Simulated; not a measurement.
A self-consistent single point of MnTlCl₃ (P4mm, 5 atoms in the cell) with the unnamed code.

Method of the run: PBEsol, default PAW files made with PBE (plane waves; the unnamed code).

```
CELL_PARAMETERS angstrom
      5.04392     0.00000     0.00000
      0.00000     5.04392     0.00000
      0.00000     0.00000     5.04392
ATOMIC_POSITIONS crystal
  Mn 0.50000 0.50000 0.50991
  Tl 0.00000 0.00000 0.00000
  Cl 0.00000 0.50000 0.50000
  Cl 0.50000 0.00000 0.50000
  Cl 0.50000 0.50000 0.00000
```
Moments meant for the start (each program seeds them in its own way; μB, in the order of the atoms Mn Tl Cl Cl Cl): 4.0 0.0 0.0 0.0 0.0.

Reference input (self-consistent single point, DFT, PBEsol, plane waves, default PAW files made with PBE): basis.ecutwfc = 420 eV; kpoints.mp_grid.grid = 5 5 5; hamiltonian.xc = pbesol; hamiltonian.pseudopotentials = {kind: paw} (the program's default PAW files); magnetization.spin_polarized = true; scf.occupations.method = fermi_dirac; scf.occupations.width = 0.01 eV. This run's input differs from it in these lines:

Unnamed-code input:
```diff
@@ -15,3 +15,3 @@
 kpoints:
-  mp_grid: { grid: [5, 5, 5] }
+  mp_grid: { grid: [4, 4, 4], shift: [0.5, 0.5, 0.5] }
 hamiltonian:
```

Log, with long lists cut:

```
SCF iter   1: F=—  HF=-18353.850924 eV  |F-HF|=—  |Δ(HF+E_count)|=         —  Δρ=7.36e-2 (↑7.36e-2 ↓3.05e-2)  dr2=1.40e1  dr2_m=9.22e-1  M=5.000 μB ∫|m|=5.000 μB  β_m=0.30  ethr=3.10e-3  ⟨swp⟩=7.1  Hψ=1591  notcnv=0
Mixer restart at iter 1: flushing history
all-band conjugate gradients solve this SCF's bands
preconditioner: auto → Resta (q_TF=auto, 2.324 Å⁻¹)
   [... lines left out ...]
SCF iter   9: F=—  HF=-18351.617502 eV  |F-HF|=—  |Δ(HF+E_count)|=   6.54e-7  Δρ=7.14e-6 (↑3.41e-6 ↓7.14e-6)  dr2=1.40e-7  dr2_m=1.00e-8  M=5.000 μB ∫|m|=5.000 μB  β_m=0.97  ethr=1.25e-9  ⟨swp⟩=2.1  Hψ=545  notcnv=0  defer=15
SCF iter  10: F=-18351.617502 eV  HF=-18351.617502 eV  |F-HF|=3.69e-9  |Δ(HF+E_count)|=   2.17e-8  Δρ=1.64e-6 (↑1.01e-6 ↓1.64e-6)  dr2=1.21e-8  dr2_m=9.47e-10  M=5.000 μB ∫|m|=5.000 μB  ethr=2.04e-10  ⟨swp⟩=9.0  Hψ=1801  notcnv=0
SCF 1 converged in 10 iterations: F = -18351.617502 eV  dr2 = 1.21e-8
Magnetization: 5.0000 μB (27.0000 up, 22.0000 down)
Absolute magnetization: 5.0000 μB (∫|ρ↑−ρ↓|, with the PAW one-centre terms)
Spin contamination: 0.0072 ħ² per cell (⟨S²⟩ above its minimum at these occupations)
Per-site moments (μB) at R_I (Å): [(4.329451527019896, 1.0196841523225502), (0.0026621156144471113, 1.4712195564782), (0.07456536688816488, 1.0405137622491738), (0.07456536688816609, 1.0405137622491738), (0.07338518695914788, 1.0196841523225502)]
Free energy (F): -18351.617502 eV
Internal energy: -18351.617502 eV  (E = F + TS)
E sigma→0 (E₀):  -18351.617502 eV
Fermi energy:    6.065357 eV
--- Forces (eV/Å), atoms counted from 1 ---
  atom   1  Mn     0.00000000     0.00000000    -0.07689591
  atom   2  Tl    -0.00000000     0.00000000     0.00878509
   [... lines left out ...]
  atom   5  Cl     0.00000000     0.00000000     0.08282046
--- Stress (GPa, compression-positive) ---
       -2.064420       0.000000      -0.000000
        0.000000      -2.064420       0.000000
       -0.000000       0.000000      -1.978283
  P = ⅓ Tr σ = -2.0357 GPa (-20.357 kbar)
  The stress holds the Pulay correction. Without it, at fixed plane waves, as pw.x and ABINIT print it: P = -2.0536 GPa
```

The run converged in 10 iterations. Against the reference run the free energy stays essentially unchanged (within 1 meV/atom), the pressure moves little (-2.03 to -2.04 GPa), the largest force stays at 0.083 eV/Å, the gap on the mesh goes from 1.251 to 1.540 eV and the size of the net moment stays at 1.00 μB/atom.

The starting cell comes from a database of computed structures (which also holds hypothetical and non-ambient phases and stackings), without a prior relaxation at this level. Its lattice was rescaled by up to half a per cent. One atom was moved a little off its site on purpose. Spin-orbit coupling is off. With one magnetic atom in the cell only a parallel order is possible. The unnamed code's pressure includes its estimate of the finite-basis (Pulay) stress. Another mesh or the band path of this cell gives a smaller gap, so this value is not converged in the mesh.
